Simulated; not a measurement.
Results of HSE06 (PAW) for TeO2 (P2₁2₁2₁, No. 19).

Run with plane-wave cutoff 460 eV, 6×6×4 k mesh (along the axes of the cell as run), Fermi–Dirac smearing 0.01 eV, scalar-relativistic PAW data made under PBE.

Cell (relaxed at this level):

```yaml
crystal:
  lattice:
    - [4.48783, 0.00000, 0.00000]
    - [0.00000, 4.93785, 0.00000]
    - [0.00000, 0.00000, 8.90701]
  atoms:
    - { symbol: Te, position: [0.10713, 0.95762, 0.10370] }
    - { symbol: Te, position: [0.39287, 0.04238, 0.60370] }
    - { symbol: Te, position: [0.60713, 0.54238, 0.89630] }
    - { symbol: Te, position: [0.89287, 0.45762, 0.39630] }
    - { symbol: O, position: [0.15890, 0.73898, 0.27023] }
    - { symbol: O, position: [0.34110, 0.26102, 0.77023] }
    - { symbol: O, position: [0.65890, 0.76102, 0.72977] }
    - { symbol: O, position: [0.84110, 0.23898, 0.22977] }
    - { symbol: O, position: [0.72166, 0.85543, 0.04013] }
    - { symbol: O, position: [0.77834, 0.14457, 0.54013] }
    - { symbol: O, position: [0.22166, 0.64457, 0.95987] }
    - { symbol: O, position: [0.27834, 0.35543, 0.45987] }
```

Task: Predict the band gap, smallest direct gap on the k points sampled and direct gap at Γ.

Result: 
band gap: 4.25 eV
smallest direct gap on the k points sampled: 4.62 eV
direct gap at Γ: 5.02 eV

Note: the volume lies 9 % above that of the published cell.

Spin–orbit coupling is not included.

The computed numbers hold no vibrational or temperature effects.
